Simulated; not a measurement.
## The (100) surface of NiAl in its 1x1 cell (cut with top plane Al, bottom plane Al), outermost plane spacing 1.45 Å in the ideal cut (one of several cuts of this face), with 1 Al a cell over the bulk's ratio

Method: PBE (plane waves to 420 eV, PAW).

Model: 9-atom slab, Al5Ni4, 11.6 Å thick at the start, 13x13x1 mesh, Fermi-Dirac 0.1 eV, dipole correction, all atoms relaxed; start symmetry kept, larger cells not searched; no spin (magnetic order not tried), no spin-orbit, no U.

| Quantity | Value |
|---|---|
| work function of the top face | 3.98 eV |
| energy released by relaxation | 0.029 eV |
| cost | around 2.3 core-minutes (rough) |
